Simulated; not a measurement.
Thickness series in CdI2

The reference is CdI2 in the CdI2 type structure (space group P-3m1, No. 164; a = 4.242 Å, c = 6.825 Å; layered, stacked along the Cartesian z axis).

Free-standing slabs (3 atom(s) a layer) normal to the stacking axis with 15 Å of vacuum; in-plane cell relaxed.

Computed with PBE-D3(BJ) (PAW, spin-orbit coupling left out), earlier PAW set.

Notes on the quantities. excess energy per area of both faces: slab less bulk energy over the cell's area: twice a surface energy.

```csv
case,shortest interatomic distance,excess energy per area of both faces,gap character,band gap
base,5.667 bohr,–,–,2.30 eV
1 layer,5.675 bohr,0.22 J/m²,"indirect, Γ → M",2.44 eV
2 layers,5.669 bohr,0.23 J/m²,"indirect, Γ–M (18 % along) → M",2.36 eV
3 layers,5.667 bohr,0.23 J/m²,"indirect, k = (0, 0.111, 0) in the run's primitive reciprocal basis → M",2.34 eV
```

The excess energy carries the mismatch between the slab's and the bulk's meshes. With I present, leaving out spin-orbit coupling can change the band edges. Stability against distortions was not tested.
